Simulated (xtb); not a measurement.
xtb 6.7.1, GFN1-xTB: Co(NMe2)2(OH2)2 (C[N](C)[Co](<-[OH2])(<-[OH2])[N](C)C), charge 0, multiplicity 4, 25 atoms. The geometry is a generated start, not checked to be a minimum at this level.

```
Quantity                                                                                                       Result
------------------------  -------------------------------------------------------------------------------------------
method                                                                                                       GFN1-xTB
--acc                                                                                                     1 (default)
--etemp (K)                                                                                             300 (default)
detailed input (--input)  none: ANC optimiser, Lindh (1995) Hessian, microcycle=20, maxdispl=1.0, hlow=0.01 (default)
basis functions                                                                                                    74
valence electrons                                                                                                  63
```

```xyz
25

Co    -0.0444    -0.0975    -0.0234
N      0.6889     0.3019    -1.6788
C      1.9366     0.9883    -1.8911
C      0.2587    -0.3424    -2.8910
H      2.7315     0.2956    -2.2068
H      1.8366     1.7444    -2.6882
H      2.2606     1.4879    -0.9786
H      0.1254     0.3959    -3.6995
H      1.0019    -1.0737    -3.2439
H     -0.6865    -0.8565    -2.7282
N     -0.0512    -0.6158     1.7461
C     -0.8375    -0.0135     2.7903
C      0.8719    -1.5674     2.3060
H     -1.4246    -0.7746     3.3317
H     -0.1980     0.4845     3.5372
H     -1.5243     0.7252     2.3789
H      1.5649    -1.0866     3.0159
H      0.3336    -2.3525     2.8619
H      1.4556    -2.0415     1.5176
O     -1.3090     2.0055    -0.1745
H     -1.0439     2.0005    -1.1045
H     -0.7033     2.5973     0.2809
O     -2.2523    -0.8695    -0.4720
H     -2.6460     0.0021    -0.3503
H     -2.3454    -1.3374     0.3641
```

Charge 0 and multiplicity 4 are set for this test and not shown to be the ground state. GFN-xTB has no spin term: --uhf 3 sets the occupations alone.

The structure is relaxed from this start with --opt LEVEL for the levels crude, sloppy, loose, lax, normal, tight, vtight, extreme, once each. Up to the end of the extreme run atoms move by at most 0.31 Å along an axis.

**Question.** Choose the cheapest level whose final energy lies within 1 meV of that of extreme.

**Answer.** normal: 17 cycles against 41, ending 0.34 meV above.

```tsv
level	cycles	energy above the extreme run (meV)	gradient norm (eV/Å)
crude	3	11	0.18
sloppy	4	8.9	0.21
loose	6	5.9	0.11
lax	12	1.4	0.093
normal	17	0.34	0.030
tight	22	0.11	0.0085
vtight	36	0.012	0.0017
extreme	41	—	0.0017
```
